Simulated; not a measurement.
Response to strain in PbTiO3

Base system: PbTiO3 in the cubic perovskite structure (space group Pm-3m, No. 221; a = 3.9350 Å). Axes: x, y, z lie along the cube axes.

Strains are applied to the cell and any free atomic positions relax; under biaxial strain the out-of-plane vector relaxes too.

Method: r2SCAN (plane waves to 500 eV, PAW, scalar-relativistic without spin-orbit coupling).

Candidates:
(a) biaxial strain +1.24 %, plane normal [001], relaxed out of plane
(b) uniaxial strain ε_zz = −1.19 %
(c) isotropic strain +1.20 %
(d) biaxial strain +3.87 %, plane normal [110], relaxed out of plane
(e) uniaxial strain ε_yy = −0.35 %

Notes on the quantities. energy relative to the base: free energy F.

Question: Order them by energy relative to the base, lowest first.

Answer: (e) uniaxial strain ε_yy = −0.35 % (+0.2 meV/atom), (b) uniaxial strain ε_zz = −1.19 % (+1.8 meV/atom), (a) biaxial strain +1.24 %, plane normal [001], relaxed out of plane (+3.9 meV/atom), (c) isotropic strain +1.20 % (+9.1 meV/atom), (d) biaxial strain +3.87 %, plane normal [110], relaxed out of plane (+38 meV/atom)

No phonon test of stability was made. All final runs are without spin polarisation. Many cubic perovskites are stable only at high temperature; tilts and polar distortions were not tested. This is not the structure that PbTiO3 has at room temperature and ambient pressure.

The program is a first-principles code.
